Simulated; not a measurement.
Input:

```xyz
6
Lattice="4.6409 0.0000 0.0000 0.0000 4.6409 0.0000 0.0000 0.0000 2.9821" Properties=species:S:1:pos:R:3 pbc="T T T"
Ti     0.0000     0.0000     0.0000
Ti     2.3204     2.3204     1.4910
O      1.4189     1.4189     0.0000
O      3.7394     0.9015     1.4910
O      0.9015     3.7394     1.4910
O      3.2219     3.2219     0.0000
```

No spin polarisation.

Calculations: r2SCAN (plane waves to 500 eV, PAW, no spin-orbit coupling). Γ-centred 7×7×11 mesh, Fermi–Dirac width 0.05 eV.

Q: What space group does the calculation give?

A: P4_2/mnm (No. 136).

Q: What is the computed electron mass?

A: 0.61 mₑ along c, 1.2 mₑ across (at Γ).

The levels and masses belong to the bands next to the band gap. The cells carry an imposed strain or load. Masses are band curvatures over ±0.01 Å⁻¹ around the edge. Whether these cells are dynamically stable was not tested. All final runs are without spin polarisation. The cell was made from TiO₂ in the rutile structure (space group P4_2/mnm, No. 136) by this change: isotropic strain +0.96 %.

The program is a first-principles code.
